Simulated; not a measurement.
A self-consistent single point of BaSbPt (P3m1, 3 atoms in the cell) with the unnamed code.

Computed with LDA (PW92), default PAW files made with PBE (plane waves; the unnamed code).

```
BaSbPt
1.0
    4.59084     0.00000     0.00000
   -2.29542     3.97578     0.00000
    0.00000     0.00000     5.01134
Ba Sb Pt
1 1 1
Direct
  0.00000   0.00000   0.00998
  0.66667   0.33333   0.50000
  0.33333   0.66667   0.50000
```

Reference input (self-consistent single point, DFT, LDA (PW92), plane waves, default PAW files made with PBE): basis.ecutwfc = 30.9 Ry; kpoints.mp_grid.grid = 8 8 7; hamiltonian.xc = lda; hamiltonian.pseudopotentials = {kind: paw} (the program's default PAW files); scf.occupations.method = gaussian; scf.occupations.width = 0.0073 Ry. This run's input differs from it in these lines:

```diff
@@ -21,4 +21,3 @@
   occupations:
-    method: gaussian
-    width: 0.0073 Ry
+    method: tetrahedron
 output:
```

Log, with long lists cut:

```
SCF iter   1: F=—  HF=-24363.116660 eV  |F-HF|=—  |Δ(HF+E_count)|=         —  Δρ=5.86e-3  dr2=2.21e-2  ethr=1.77e-3  ⟨swp⟩=8.6  Hψ=7460  notcnv=0
all-band conjugate gradients solve this SCF's bands
preconditioner: auto → Kerker (q_TF=auto, 2.406 Å⁻¹)
SCF iter   2: F=—  HF=-24363.112858 eV  |F-HF|=—  |Δ(HF+E_count)|=   3.80e-3  Δρ=3.16e-3  dr2=8.24e-3  ethr=5.14e-5  ⟨swp⟩=2.3  Hψ=3304  notcnv=0  defer=13
SCF iter   3: F=—  HF=-24363.110987 eV  |F-HF|=—  |Δ(HF+E_count)|=   1.87e-3  Δρ=1.22e-3  dr2=3.10e-3  ethr=1.92e-5  ⟨swp⟩=2.3  Hψ=2083  notcnv=0  defer=13
   [... lines left out ...]
SCF iter   7: F=—  HF=-24363.110450 eV  |F-HF|=—  |Δ(HF+E_count)|=   9.68e-6  Δρ=1.50e-5  dr2=3.65e-7  ethr=9.10e-9  ⟨swp⟩=2.6  Hψ=2849  notcnv=0  defer=13
SCF iter   8: F=-24363.110450 eV  HF=-24363.110450 eV  |F-HF|=4.15e-9  |Δ(HF+E_count)|=   2.48e-7  Δρ=2.88e-6  dr2=1.17e-8  ethr=2.33e-10  ⟨swp⟩=5.6  Hψ=6417  notcnv=0
the band table was not solved further: it holds the bands as the self-consistency loop left them (on a frozen-density pass, as that pass's own solve left …
SCF 1 converged in 8 iterations: F = -24363.110450 eV  dr2 = 1.17e-8
Stability not checked (fill_not_monotonic)
Free energy (F): -24363.110450 eV
Internal energy: -24363.110471 eV  (E = F + TS)
E sigma→0 (E₀):  -24363.110450 eV
Entropy (-TS):   0.000020 eV (0.007 meV/atom)
Fermi energy:    10.348733 eV
--- Forces (eV/Å), atoms counted from 1 ---
  atom   1  Ba    -0.00000000    -0.00000000    -0.11630180
  atom   2  Sb    -0.00000000     0.00000000     0.09833586
  atom   3  Pt     0.00000000    -0.00000000     0.01795142
--- Stress (GPa, compression-positive) ---
       -4.998506       0.000000      -0.000000
        0.000000      -4.998506      -0.000000
       -0.000000      -0.000000      -4.355323
  P = ⅓ Tr σ = -4.7841 GPa (-47.841 kbar)
  The stress holds the Pulay correction. Without it, at fixed plane waves, as pw.x and ABINIT print it: P = -4.8081 GPa
```

The run converged in 8 iterations. Against the reference run the free energy goes up by 2.8 meV/atom, the pressure moves little (-4.87 to -4.78 GPa) and the largest force hardly changes (0.118 to 0.116 eV/Å).

The starting cell comes from a database of computed structures (which also holds hypothetical and non-ambient phases and stackings), without a prior relaxation at this level. Its lattice was rescaled by up to half a per cent. One atom was moved a little off its site on purpose. Spin polarisation is off. With a pressure of about -5 GPa the cell is away from its equilibrium volume at this level. The unnamed code's pressure includes its estimate of the finite-basis (Pulay) stress.

Keys are those of the unnamed code.
